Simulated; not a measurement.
Start of a relaxation of tetragonal ZrO2 with La and Ta, 48 sites, prepared with a machine-learned potential:

```xyz
48
Lattice="7.2421 7.2421 0.0000 -7.2421 7.2421 0.0000 0.0000 0.0000 5.2829" Properties=species:S:1:pos:R:3 pbc="T T T"
La    -1.8105     5.4816     2.6847
Ta    -1.8105     9.1074     2.7697
Zr     1.7584     1.8057     2.5870
Zr     1.8193     5.4176     2.6549
Zr     1.8627     9.0478     2.5870
Zr    -5.4403     5.4176     2.6549
Zr     5.4316     5.4604     2.6654
Zr    -1.8105     1.8343     2.6307
Zr    -3.6168     3.6341     0.0029
Zr    -3.6956     7.2363     0.0141
Zr    -0.0006    -0.0060     0.0056
Zr    -0.0042     3.6341     0.0029
Zr     0.0746     7.2363     0.0141
Zr     0.0579    10.8772    -0.0077
Zr     3.5631     3.6351    -0.0077
Zr     3.6216     7.2361     0.0056
O     -1.8105     3.4621     1.4039
O     -1.8105     7.6346     1.5855
O     -5.5014     7.1518     1.5499
O      1.7907     3.7009     1.5395
O      1.8803     7.1518     1.5499
O      1.8303    10.9430     1.5395
O     -1.8105    10.6728     1.6644
O      5.4316     7.2948     1.5762
O     -1.8105     3.5919     4.1884
O     -1.8105     7.3381     4.3303
O     -5.4529     7.3972     4.1831
O      1.8145     3.4488     4.1712
O      1.8318     7.3972     4.1831
O      1.8066    10.6909     4.1712
O     -1.8105    10.8689     4.2759
O      5.4316     7.0934     4.2199
O     -3.6138     5.4681     1.1056
O     -3.9066     9.0683     0.9537
O      0.1358     1.7986     1.0432
O     -0.0072     5.4681     1.1056
O      0.2855     9.0683     0.9537
O     -0.1734    12.6355     1.0950
O      3.7944     5.3934     1.0950
O      3.4853     9.0407     1.0432
O     -3.8304     5.4366     3.9017
O     -3.5475     9.0622     3.5896
O     -0.0655     1.7703     3.6928
O      0.2093     5.4366     3.9017
O     -0.0735     9.0622     3.5896
O      0.0510    12.6397     3.7491
O      3.5701     5.3976     3.7491
O      3.6865     9.0124     3.6928
```

Level of theory: PBE (plane waves to 420 eV, PAW). No spin–orbit coupling; the runs are not spin-polarised. Its k-point mesh 2×2×4, Fermi–Dirac width 0.01 eV.

Held fixed: nothing of the cell; free forces relaxed under 0.03 eV/Å.

Question: What does it relax into, and how much energy is released?

Answer: The energy falls by 0.737 eV, and the end has space group Cm, which the start had and the run cannot lower.

```xyz
48
Lattice="7.3746 7.3343 -0.4348 -7.3746 7.3343 -0.4348 0.0000 -0.3172 5.4698" Properties=species:S:1:pos:R:3 pbc="T T T"
La    -1.8437     5.5676     2.1023
Ta    -1.8437     9.0483     2.5661
Zr     1.7295     1.9142     2.4005
Zr     2.0980     5.4551     2.5908
Zr     1.9578     9.2485     1.9657
Zr    -5.7853     5.4551     2.5908
Zr     5.5310     5.4368     2.5831
Zr    -1.8437     1.9368     2.4416
Zr    -3.6059     3.4988    -0.3319
Zr    -3.7338     7.2592    -0.6435
Zr    -0.0829    -0.3118     0.3286
Zr    -0.0814     3.4988    -0.3319
Zr     0.0465     7.2592    -0.6435
Zr     0.1967    10.8373    -0.6307
Zr     3.4906     3.5030    -0.1959
Zr     3.7702     7.0225    -0.1062
O     -1.8437     3.4505     1.0707
O     -1.8437     7.7804     1.1416
O     -5.9181     7.1914     1.5400
O      1.7008     3.7423     1.3643
O      2.2308     7.1914     1.5400
O      1.9865    11.0766     0.9295
O     -1.8437    10.6858     1.6774
O      5.5310     7.2399     1.4617
O     -1.8437     3.5327     3.9694
O     -1.8437     7.3304     3.9303
O     -5.7628     6.8558     4.2887
O      1.7774     3.4390     4.1000
O      2.0755     6.8558     4.2887
O      1.9099    10.7734     3.6652
O     -1.8437    10.2113     4.3818
O      5.5310     6.9201     4.2375
O     -3.5373     5.5166     0.2775
O     -4.2146     9.0699     0.3052
O      0.0198     1.7401     0.8297
O     -0.1500     5.5166     0.2775
O      0.5273     9.0699     0.3052
O     -0.1927    12.5531     0.5672
O      3.8800     5.2188     1.0020
O      3.6676     9.0744     0.3949
O     -3.8911     5.6970     3.1394
O     -3.7924     8.9795     3.0815
O     -0.0659     1.8027     3.4835
O      0.2038     5.6970     3.1394
O      0.1051     8.9795     3.0815
O     -0.1503    12.3717     3.3115
O      3.8376     5.0374     3.7463
O      3.7532     9.1371     3.0486
```
